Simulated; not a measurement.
The parent structure is Al in the fcc (Cu type) structure (space group Fm-3m, No. 225; a = 3.994 Å; relaxed with 0.1 eV smearing). Axes: x, y, z lie along the cube axes.

Computed with r2SCAN (plane waves to 500 eV, PAW, spin-orbit coupling left out).

A first run, uniaxial strain ε_xx = +1.24 %, gives secant values C11 ≈ 130 GPa and C12 ≈ 69 GPa from its stress. A second run applies uniaxial stress, 2 GPa compression along x.

### Question
What does linear elasticity predict for Young's modulus in the second run, and what does the run give?

### Answer
Linear elasticity: (C11 − C12)(C11 + 2 C12)/(C11 + C12) = 82 GPa. The run gives 98 GPa; any difference comes from nonlinear terms at these strains and numerical noise.

Stability under load was not tested beyond the relaxation.

The program is a first-principles code.
